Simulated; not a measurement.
## LiF, response to strain

Consider LiF in the rock salt structure (space group Fm-3m, No. 225).

```
CELL_PARAMETERS angstrom
      0.00000     2.03401     2.03401
      2.03401     0.00000     2.03401
      2.03401     2.03401     0.00000
ATOMIC_POSITIONS crystal
  Li 0.00000 0.00000 0.00000
  F  0.50000 0.50000 0.50000
```

Cartesian axes are those of the cell as printed.

Strains are applied to the cell and any free atomic positions relax; under biaxial strain the out-of-plane vector relaxes too.

The values are results of PBE, spin-orbit coupling left out, not measurements.

| biaxial strain, plane normal [111], relaxed out of plane (%) | out-of-plane strain (%) |
|---|---|
| -2.08 | 0.76 |
| -1.67 | 0.61 |
| -1.25 | ? |
| -0.83 | 0.30 |
| -0.42 | 0.16 |
| 0 | 0.00 |

Problem. Fit ε⊥ = −νε + γε² (strains in %) to the rows shown and predict the withheld row.

Solution. Least squares on the printed values gives ν = 0.37 (the biaxial Poisson response) and γ = -0.001 (largest residual 0.01 %); this predicts 0.46 %, and the run gives 0.46 %, in agreement.

No phonon test of stability was made.
